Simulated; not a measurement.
**Si under a change: tensor shear ε_xy = +1.14 %**

The reference is Si in the diamond structure (space group Fd-3m, No. 227; a = 5.4338 Å). Axes: x, y, z lie along the cube axes.

The change: tensor shear ε_xy = +1.14 % (engineering shear γ = 0.0228); the atoms relax in the strained cell.

All numbers come from PBEsol (PAW, spin-orbit coupling left out). k-mesh 11×11×11 (Γ-centred); smearing 0.05 eV (Fermi–Dirac).

- Volume per atom: 20.05 Å³ (base 20.05 Å³)
- Space group: Imma (No. 74) (base Fd-3m (No. 227))
- Shortest interatomic distance: 2.345 Å (base 2.353 Å)
- Energy relative to the base (free energy F): +2.4 meV/atom
- Pressure (mean of the normal stresses, compression positive): 0.00 GPa (base -0.01 GPa)
- Band gap: 0.31 eV (base 0.47 eV)
- Gap character: indirect, Γ → k = (0.455, 0.455, 0) in the run's primitive reciprocal basis
- Valence-band top at Γ (three highest levels, from the VBM): 0.00, -0.11, -0.21 eV (base 0.00, 0.00, 0.00 eV)
- Stress (xx, yy, zz, yz, xz, xy; compression positive): (0.01, 0.01, -0.02, 0.00, 0.00, -1.67) GPa

Final structure:

```
Si
1.0
    0.03097     2.71688     2.71688
    2.71688     0.03097     2.71688
    2.74785     2.74785     0.00000
Si
2
Direct
  0.00155   0.00155   0.99845
  0.24845   0.24845   0.25155
```

Gaps are Kohn–Sham eigenvalue differences; semilocal functionals usually give less than the measured gap. No phonon test of stability was made. k-point labels follow each cell's own Brillouin zone.
